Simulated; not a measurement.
The starting structures come from a database of crystals and need not be the phases stable at ambient conditions.

Given:

```
BaTiO3
1.0
    3.98333     0.00000     0.00000
    0.00000     5.72519     0.00000
    0.00000     2.86259     2.87534
Ba Ti O
1 1 3
Direct
  0.00000   0.99659   0.00682
  0.50000   0.48150   0.03700
  0.50000   0.02157   0.46978
  0.50000   0.50865   0.46978
  0.00000   0.51180   0.97640
```

Space group of this cell: Amm2. The cell is taken as given; by r2SCAN its mean pressure is -1.8 GPa.

Computed with r2SCAN (plane waves, PAW).

The current runs along the normal of the first two printed vectors; no spin-orbit coupling. Scaled by the factor s: both lengths across the current (ions clamped). Meshes 8×10×10 and 8×6 across the current in all rows.

```tsv
s	mean pressure (GPa)	band gap (eV)
0.98	5.7	?
1.00	-1.8	2.56
1.02	-7.9	2.45
```

Q: Take the slope of the band gap against ln s from the two given rows, extrapolate to s = 0.98, and say what the run there gives.

A: Slope = (2.45 − 2.56) / ln 1.02 = -5.55 eV. The line gives 2.56 + (-5.55) × ln 0.98 = 2.67 eV. The run gives 2.63 eV, a little under the line: the gap widens on compression, but by less than the line predicts. The size of the miss is not resolved by gaps rounded to 0.01 eV.
